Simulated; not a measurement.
Rock-salt GaN (model structure) was calculated with PBE (plane waves, PAW).

Settings: plane-wave cutoff 500 eV, 16×16×16 k mesh, Fermi–Dirac smearing 0.05 eV, scalar-relativistic PAW data made under PBE.

Cell (relaxed at this level):

GaN is modelled in the cubic space group Fm-3m (No. 225), the rock salt structure, Pearson symbol cF8. Conventional cell: a = b = c = 4.268 Å, α = β = γ = 90.00°. Ga on 4a is coordinated by 6 N at 2.134 Å (octahedral). N on 4b is surrounded by 6 Ga at 2.134 Å (octahedral). (Neighbours: up to the widest gap in distance over summed covalent radii, below 1.35, at either atom; cation-cation and far metal-metal contacts left out.)
(The calculation used a cell of 2 atoms; values per cell refer to that cell.)

Question: Give the computed band gap.

Answer: 
- band gap = 0.42 eV (on the SCF k mesh)

Note: the relaxation could raise the start's symmetry but not lower it, so the cell can be a saddle point.

Spin–orbit coupling is not included.

Computed values are for the static lattice.

Cost on a shared machine: very roughly 14 core-seconds.

A model structure was made by putting elements into a prototype or built by hand; it is no filed structure, need not be a known phase, and can be a saddle point held by its symmetry.
